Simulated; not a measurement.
The (100) surface of fcc Al in its 1x1 cell

All values below come from PBE (plane waves to 420 eV, PAW).

Slab: 4 atoms, 6.1 Å thick at the start (thin: gaps and levels are the slab's own); k 10x10x1, smearing 0.1 eV, dipole-corrected; all atoms relaxed; start symmetry kept, larger cells not searched; no spin, no spin-orbit, no U.

work function of the top face: 4.31 eV
energy released by relaxation: 0.026 eV
cost: about 30 core-seconds (a rough figure)
